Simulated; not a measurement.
```xyz
14
Lattice="3.4453 0.0000 0.0000 -1.7226 2.9837 0.0000 0.0000 0.0000 19.7419" Properties=species:S:1:pos:R:3 pbc="T T T"
Be     0.0000     0.0000     0.0012
S      0.0000     0.0000     2.1228
Be     0.0000     3.9783     2.8289
S      0.0000     3.9783     4.9394
Be     0.0000     1.9891     5.6439
S      0.0000     1.9891     7.7554
Be     0.0000     0.0000     8.4599
S      0.0000     0.0000    10.5715
Be     0.0000     3.9783    11.2756
S      0.0000     3.9783    13.3874
Be     0.0000     1.9891    14.0961
S      0.0000     1.9891    16.2179
Be     0.0000     3.9783    16.9236
S      0.0000     3.9783    19.0343
```

All values below come from PBE (plane waves to 420 eV, PAW). Scalar-relativistic, without spin–orbit coupling; PBE gaps are too small against experiment. Its k-point mesh 9×9×2, Fermi–Dirac width 0.01 eV.

### Question
Which polytype is this, and how does it compare with the cubic form?

### Answer
BeS 7H (hcccchc), stacking ACBACBC, hexagonality 29 %, space group P3m1 (a stacking that need not occur in nature); +1.5 meV/atom against 3C, layer spacing over a = 0.8186 (ideal 0.8165).
